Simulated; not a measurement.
A geometry from early in the relaxation of the (100) surface of rock-salt TiN, Nb on half the Ti sites of the top plane, c(2x2) (bottom of the slab: a bare face, its two planes held).

Host crystal: rock-salt TiN, a metal or without a clear band gap (PBE).

```
CELL_PARAMETERS angstrom
      3.00301     3.00301     0.00000
     -3.00301     3.00301     0.00000
      0.00000     0.00000    27.00000
ATOMIC_POSITIONS crystal
  N  0.00000 0.00000 0.30316
  N  0.50000 0.50000 0.30316
  Ti 0.50000 0.00000 0.30316
  Ti 0.00000 0.50000 0.30316
  N  0.50000 0.00000 0.38181
  N  0.00000 0.50000 0.38181
  Ti 0.00000 0.00000 0.38181
  Ti 0.50000 0.50000 0.38181
  N  0.00000 0.00000 0.46045
  N  0.50000 0.50000 0.46045
  Ti 0.50000 0.00000 0.46045
  Ti 0.00000 0.50000 0.46045
  N  0.50000 0.00000 0.53910
  N  0.00000 0.50000 0.53910
  Ti 0.00000 0.00000 0.53910
  Ti 0.50000 0.50000 0.53910
  N  0.00000 0.00000 0.61775
  N  0.50000 0.50000 0.61775
  Ti 0.50000 0.00000 0.61775
  Ti 0.00000 0.50000 0.61775
  N  0.50000 0.00000 0.69684
  N  0.00000 0.50000 0.69684
  Nb 0.00000 0.00000 0.69684
  Ti 0.50000 0.50000 0.69684
```

Slab: 24 atoms, 10.6 Å thick at the start; k 9x9x1, smearing 0.1 eV, dipole-corrected; one frame; held to the start's symmetry, so lower structures may exist; no spin, no spin-orbit, no U.

Question: Which of the free atoms feel forces over three tenths of the largest in PBE run with an electronic-structure code, and what are they? Held atoms (counted from 1): 1, 2, 3, 4, 5, 6, 7, 8.

Answer: 

```json
[
 {"atom": "Nb23", "Fx (eV/Å)": "0.00", "Fy": "0.00", "Fz": "-2.14"},
 {"atom": "Ti24", "Fx (eV/Å)": "0.00", "Fy": "0.00", "Fz": "-1.80"},
 {"atom": "N21", "Fx (eV/Å)": "0.00", "Fy": "0.00", "Fz": "1.45"},
 {"atom": "N22", "Fx (eV/Å)": "0.00", "Fy": "0.00", "Fz": "1.45"},
 {"atom": "N18", "Fx (eV/Å)": "0.00", "Fy": "0.00", "Fz": "0.87"}
]
```
